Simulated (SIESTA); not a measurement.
```
AlFe
1.0
    2.87795     0.00000     0.00000
    0.00000     2.87795     0.00000
    0.00000     0.00000     2.87795
Al Fe
1 1
Direct
  0.00000   0.00000   0.00000
  0.50000   0.50000   0.50000
```
Moments meant for the start (each program seeds them in its own way; μB, in the order of the atoms Al Fe): 0.0 4.0.

Level of theory: SIESTA with GGA PBEsol, numerical atomic orbitals DZP, PseudoDojo PBEsol standard norm-conserving potentials (rewritten from UPF to PSML).

The set-up and first iterations of a SIESTA log for AlFe (Pm-3m, 2 atoms in the cell):

```
reinit: Reading from file input.fdf

reinit: System Name: AlFe
reinit: System Label: siesta

NOTE on units for spin output:
{S} is the spin magnetic moment, in units of the Bohr magneton,
assuming a g-factor for the electron spin of exactly 2.
The spin magnetic moment is then numerically equal to the charge inbalance,
in units of electrons, between the spin-up and -down channels.

coor:   Atomic-coordinates input format  =     Cartesian coordinates
coor:                                          (in Angstroms)

siesta: Atomic coordinates (Bohr) and species
siesta:      0.00000   0.00000   0.00000  1        1
siesta:      2.71927   2.71927   2.71927  2        2

siesta: System type = bulk

initatomlists: Number of atoms, orbitals, and projectors:      2    32    36

siesta: ******************** Simulation parameters ****************************
redata: Spin configuration                          = collinear
   [... lines left out ...]
diag: Use parallel 2D distribution                  =   F
diag: Parallel block-size                           = 33
diag: Parallel distribution                         =     1 x     1
diag: Used triangular part                          = Lower
diag: Absolute tolerance                            =  0.100E-15
diag: Orthogonalization factor                      =  0.100E-05
diag: Memory factor                                 =  1.0000

superc: Internal auxiliary supercell:     7 x     7 x     7  =     343
superc: Number of atoms, orbitals, and projectors:    686  10976  12348

                        Single-point calculation

superc: Internal auxiliary supercell:     7 x     7 x     7  =     343
superc: Number of atoms, orbitals, and projectors:    686  10976  12348

outcell: Unit cell vectors (Ang):
        2.877949    0.000000    0.000000
        0.000000    2.877949    0.000000
        0.000000    0.000000    2.877949

outcell: Cell vector modules (Ang)   :    2.877949    2.877949    2.877949
outcell: Cell angles (23,13,12) (deg):     90.0000     90.0000     90.0000
outcell: Cell volume (Ang**3)        :     23.8369
new_DM -- step:     1
Initializing Density Matrix...

Attempting to read DM from file... Failed...
DM filled with atomic data (user-defined):

InitMesh: MESH = 36 x 36 x 36 = 46656
InitMesh: Mesh cutoff (required, used) =   400.000   432.455 Ry

stepf: Fermi-Dirac step function
        iscf     Eharris(eV)        E_KS(eV)     FreeEng(eV)     dDmax    Ef(eV) dHmax(eV)
   scf:    1    -3425.261006    -3459.506442    -3459.521574  0.693457 -3.028600 21.274037
     spin moment: {S} , |S| = {        0.0        0.0    2.51526 }     2.51526
   scf:    2    -3472.530417    -3466.997092    -3467.015107  0.068097 -4.002264 11.191889
     spin moment: {S} , |S| = {        0.0        0.0    2.46513 }     2.46513
   scf:    3    -3470.193124    -3469.729053    -3469.752268  0.098741 -5.172821  0.956481
     spin moment: {S} , |S| = {        0.0        0.0    2.16655 }     2.16655
   scf:    4    -3469.490562    -3469.614907    -3469.639195  0.019156 -5.196021  1.862533
     spin moment: {S} , |S| = {        0.0        0.0    2.28925 }     2.28925
   scf:    5    -3470.345217    -3469.935240    -3469.959174  0.090760 -5.455143  0.509373
     spin moment: {S} , |S| = {        0.0        0.0    1.55129 }     1.55129
   scf:    6    -3469.923106    -3469.929669    -3469.953650  0.001257 -5.431049  0.696831
     spin moment: {S} , |S| = {        0.0        0.0    1.55570 }     1.55570
   scf:    7    -3469.934142    -3469.931783    -3469.957565  0.046823 -5.409092  1.776160
     spin moment: {S} , |S| = {        0.0        0.0    1.25406 }     1.25406
   scf:    8    -3470.113955    -3470.005151    -3470.023556  0.062437 -5.554806  1.708126
     spin moment: {S} , |S| = {        0.0        0.0    0.91696 }     0.91696
   [... lines left out ...]
```

Problem. Will this run converge, and how will it end?

Solution. The run converged in 28 iterations. Its thresholds were met; that alone does not show that basis and mesh suffice. It ends on: free energy E − TS -3470.1142 eV; Fermi level (on the code's own zero) -5.87 eV; pressure -6.50 GPa; size of the cell's spin moment 0.73 μB; site moments (μB, in the program's spheres or projections) Al -0.11, Fe 0.84. The log goes on:

```
     spin moment: {S} , |S| = {        0.0        0.0    0.90260 }     0.90260
   scf:   20    -3470.098681    -3470.089119    -3470.107113  0.018223 -5.770014  0.288922
   [... lines left out ...]
   scf:   25    -3470.097031    -3470.097034    -3470.114247  0.000241 -5.870385  0.002246
     spin moment: {S} , |S| = {        0.0        0.0    0.73158 }     0.73158
   scf:   26    -3470.097040    -3470.097037    -3470.114247  0.000034 -5.870780  0.001228
     spin moment: {S} , |S| = {        0.0        0.0    0.73138 }     0.73138
   scf:   27    -3470.097046    -3470.097041    -3470.114247  0.000140 -5.870970  0.000172
     spin moment: {S} , |S| = {        0.0        0.0    0.73136 }     0.73136
   scf:   28    -3470.097042    -3470.097042    -3470.114247  0.000004 -5.870987  0.000127
     spin moment: {S} , |S| = {        0.0        0.0    0.73135 }     0.73135
SCF Convergence by DM+H criterion
max |DM_out - DM_in|         :     0.0000039475
max |H_out - H_in|      (eV) :     0.0001273333
SCF cycle converged after 28 iterations

Using DM_out to compute the final energy and forces

siesta: E_KS(eV) =            -3470.0970

siesta: E_KS - E_eggbox =     -3470.0970

siesta: Atomic forces (eV/Ang):
     1    0.000000   -0.000000    0.000000
     2   -0.000000    0.000000   -0.000000
   Tot   -0.000000    0.000000    0.000000
   Max    0.000000
   Res    0.000000    sqrt( Sum f_i^2 / 3N )
   Max    0.000000    constrained

Stress tensor Voigt[x,y,z,yz,xz,xy] (kbar):       65.05       65.05       65.05       -0.00        0.00       -0.00
(Free)E + p*V (eV/cell)    -3471.0820
Target enthalpy (eV/cell)    -3470.1142

siesta: Program's energy decomposition (eV):
siesta: FreeEng =     -3470.114247

siesta: Stress tensor (static) (eV/Ang**3):
siesta:     0.040599   -0.000000    0.000000
   [... lines left out ...]
siesta: Cell volume =         23.836873 Ang**3
siesta:         -65.04653248        -65.04653248  kBar
   [... lines left out ...]
               3dz2    3dxz    3dx2-y2
   2  7.202   0.922  -0.093   0.079   0.999   0.999   0.999   0.135   0.135
              0.135   0.647   0.647   0.608   0.647   0.608  -0.041  -0.041

             -0.071  -0.041  -0.071

mulliken: Qtot =        9.134

Mulliken Atomic Populations:
Atom #   charge [q] valence [e]      Sz [e]  Species
     1    -0.759173    3.759173   -0.105923  Al
     2     0.759173   15.240827    0.837275  Fe
 Total    -0.000000                0.731352
```

For comparison: a first run was changed to give this one (kgrid.MonkhorstPack: 8 8 8 → 13 13 13), and from it to this one the free energy goes down by 3.0 meV/atom, the pressure goes from -6.37 to -6.50 GPa and the size of the net moment hardly changes (0.38 to 0.37 μB/atom).

The starting cell comes from a database of computed structures (which also holds hypothetical and non-ambient phases and stackings), without a prior relaxation at this level. Its lattice was rescaled by a random factor within 2.5 % of one. The moments shrank to a small part of their start, a low-spin state that need not be the lowest. Values carry the incompleteness of an atom-centred basis. With a pressure of about -7 GPa the cell is away from its equilibrium volume at this level.

The run was DFT, GGA PBEsol, numerical atomic orbitals DZP, PseudoDojo PBEsol standard norm-conserving potentials (rewritten from UPF to PSML). Main settings of its input:

| key | value |
|---|---|
| XC.functional | GGA |
| XC.authors | PBEsol |
| potentials | PseudoDojo PBEsol standard |
| PAO.BasisSize | DZP |
| PAO.EnergyShift | 0.01 Ry |
| MeshCutoff | 400 Ry |
| kgrid.MonkhorstPack | 13 13 13 |
| OccupationFunction | FD |
| ElectronicTemperature | 50 meV |
| Spin | polarized |
| DM.InitSpin | [1 +0.00, 2 +4.00] |
| MaxSCFIterations | 150 |
